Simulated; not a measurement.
Worked example: self-consistent single point of BaTiO3 (P4mm, 5 atoms in the cell) in the unnamed code.

Computed with PBE+U, PAW files (plane waves; the unnamed code).

```
CELL_PARAMETERS angstrom
      3.95606     0.00000     0.00000
      0.00000     3.95606     0.00000
      0.00000     0.00000     4.06738
ATOMIC_POSITIONS crystal
  Ba 0.50000 0.50000 0.58254
  Ti 0.00000 0.00000 0.10004
  O  0.00000 0.50000 0.06422
  O  0.50000 0.00000 0.06422
  O  0.00000 0.00000 0.54897
```

Reference input (self-consistent single point, DFT, PBE, plane waves, PAW files): kpoints.mp_grid.grid = 6 6 6; hamiltonian.xc = pbe; hamiltonian.pseudopotentials = {kind: paw} (the program's default PAW files); scf.occupations.method = fixed. This run's input differs from it in these lines:

Unnamed-code input:
```diff
@@ -17,2 +17,6 @@
   pseudopotentials: { paw: { folder: ./paw }, kind: paw }
+  hubbard:
+    sites:
+      - { species: Ti, l: d, u_eff: 5.0 }
+    projectors: ortho-atomic
 scf:
```

The program printed (abridged):

```
SCF iter   1: F=—  HF=-10156.141989 eV  |F-HF|=—  |Δ(HF+E_count)|=         —  Δρ=6.28e-2  dr2=3.72e0  ethr=3.10e-3  ⟨swp⟩=4.8  Hψ=3920  notcnv=0  defer=76
all-band conjugate gradients solve this SCF's bands
preconditioner: auto → Resta (q_TF=auto, 2.525 Å⁻¹)
SCF iter   2: F=—  HF=-10155.471488 eV  |F-HF|=—  |Δ(HF+E_count)|=   6.71e-1  Δρ=3.15e-2  dr2=6.34e-1  ethr=3.10e-3  ⟨swp⟩=3.0  Hψ=2377  notcnv=0  defer=48
   [... lines left out ...]
SCF iter   6: F=—  HF=-10155.405534 eV  |F-HF|=—  |Δ(HF+E_count)|=   4.67e-4  Δρ=8.50e-4  dr2=4.12e-4  ethr=4.78e-6  ⟨swp⟩=2.1  Hψ=1664  notcnv=0  defer=109
SCF iter   7: F=—  HF=-10155.405516 eV  |F-HF|=—  |Δ(HF+E_count)|=   1.87e-5  Δρ=3.27e-4  dr2=8.67e-5  ethr=1.03e-6  ⟨swp⟩=2.0  Hψ=1375  notcnv=0  defer=70
SCF iter   8: F=—  HF=-10155.405506 eV  |F-HF|=—  |Δ(HF+E_count)|=   9.18e-6  Δρ=6.12e-5  dr2=1.73e-6  ethr=2.17e-7  ⟨swp⟩=2.1  Hψ=1460  notcnv=0  defer=116
SCF iter   9: F=-10155.405508 eV  HF=-10155.405508 eV  |F-HF|=4.37e-8  |Δ(HF+E_count)|=   1.40e-6  Δρ=1.08e-5  dr2=9.52e-8  ethr=2.50e-10  ⟨swp⟩=9.1  Hψ=5856  notcnv=0
SCF 1 converged in 9 iterations: F = -10155.405508 eV  dr2 = 9.52e-8
Free energy (F): -10155.405508 eV
Internal energy: -10155.405508 eV  (E = F + TS)
E sigma→0 (E₀):  -10155.405508 eV
Fermi energy:    10.726958 eV
--- Forces (eV/Å), atoms counted from 1 ---
  atom   1  Ba    -0.00000000     0.00000000     0.04165936
  atom   2  Ti     0.00000000     0.00000000    -0.53086556
  atom   3  O     -0.00000000     0.00000000    -0.04532392
  atom   4  O      0.00000000     0.00000000    -0.04532392
  atom   5  O      0.00000000     0.00000000     0.57981623
--- Stress (GPa, compression-positive) ---
        7.684290       0.000000      -0.000000
        0.000000       7.684290       0.000000
       -0.000000       0.000000       7.842466
  P = ⅓ Tr σ = 7.7370 GPa (77.370 kbar)
  The stress holds the Pulay correction. Without it, at fixed plane waves, as pw.x and ABINIT print it: P = 7.3549 GPa
Occupation matrices written to occupation_matrices
```

The run converged in 9 iterations. Against the reference run the pressure goes from 5.98 to 7.74 GPa, the largest force goes from 0.223 to 0.580 eV/Å and the gap on the mesh goes from 1.900 to 2.533 eV.

The starting cell comes from a database of computed structures (which also holds hypothetical and non-ambient phases and stackings), without a prior relaxation at this level. Its lattice was rescaled by a random factor within 2.5 % of one. Spin polarisation is off. The U value is a test value. Ti is formally 4+ here, with an empty d shell. With a pressure of about 8 GPa the cell is away from its equilibrium volume at this level. The unnamed code's pressure includes its estimate of the finite-basis (Pulay) stress.
